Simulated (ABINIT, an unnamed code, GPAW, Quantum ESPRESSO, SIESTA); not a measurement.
RuO2 (P4_2/mnm, 6 atoms in the cell) computed with different codes at matched settings

Self-consistent single point.

```
RuO2
1.0
    4.43274     0.00000     0.00000
    0.00000     4.43274     0.00000
    0.00000     0.00000     3.07680
Ru O
2 4
Direct
  0.50000   0.50000   0.50000
  0.00000   0.00000   0.00000
  0.80544   0.19456   0.50000
  0.19456   0.80544   0.50000
  0.30544   0.30544   0.00000
  0.69456   0.69456   0.00000
```

Shared settings, as the unnamed code writes them: kpoints.mp_grid.grid = 3 3 4; scf.occupations.method = gaussian; scf.occupations.width = 0.0073 Ry. Potentials and cutoffs stand in the table.

| code | model | pressure (GPa) | largest force (eV/Å) | cutoff |
|---|---|---|---|---|
| ABINIT | PBE, norm-conserving pseudopotentials (PseudoDojo nc-sr-05 PBE standard) | 15.81 | 0.012 | 42 Ha |
| Quantum ESPRESSO | PBE, GBRV 1.5 ultrasoft (PBE) pseudopotentials | 16.49 | 0.017 | 40 Ry |
| GPAW | PBE, GPAW PAW datasets PBE (gpaw-data 1.0.1) | – | 0.020 | 950 eV |
| SIESTA | GGA PBE, numerical atomic orbitals DZP, PseudoDojo PBE standard norm-conserving potentials (rewritten from UPF to PSML) | 21.71 | 0.009 | grid 350 Ry |
| unnamed code | PBE, default PAW files | 15.17 | 0.018 | 30.9 Ry |

A dash marks a value that a program does not give, or that is left out as unsure.

On the unnamed code's run: spin polarisation is off.

The spread over the programs that give each value: pressure within 6.54 GPa; largest force within 0.011 eV/Å.

SIESTA uses small atom-centred bases, whose incompleteness enters pressures, forces and empty levels differently from a plane-wave cutoff. The unnamed code's pressure is given at a fixed set of plane waves, as the other plane-wave codes print theirs; with its correction for the finite basis it is 15.97 GPa (the shift of 0.81 GPa shows how far the cutoff is from converged). The pressure of GPAW is left out: its cutoff lies under the one at which its stress was checked. In the pressure, SIESTA (by 5.90) lies more than 1 GPa from the median of the plane-wave programs.

On the base mesh (6 6 9) the same programs gave: the unnamed code pressure 14.88 GPa; Quantum ESPRESSO pressure 16.22 GPa; ABINIT pressure 15.54 GPa; SIESTA pressure 21.47 GPa. The largest forces are not converged on the 3 3 4 mesh: on the base mesh GPAW gives 0.028 eV/Å and SIESTA 0.043 eV/Å, so the forces in the table compare the codes on a coarse mesh and are not the forces of the converged crystal.

The starting cell comes from a database of computed structures (which also holds hypothetical and non-ambient phases and stackings), without a prior relaxation at this level. Its lattice was rescaled by a random factor within 2.5 % of one.

Left out of this page: CP2K (on another mesh).

Keys are those of the unnamed code.
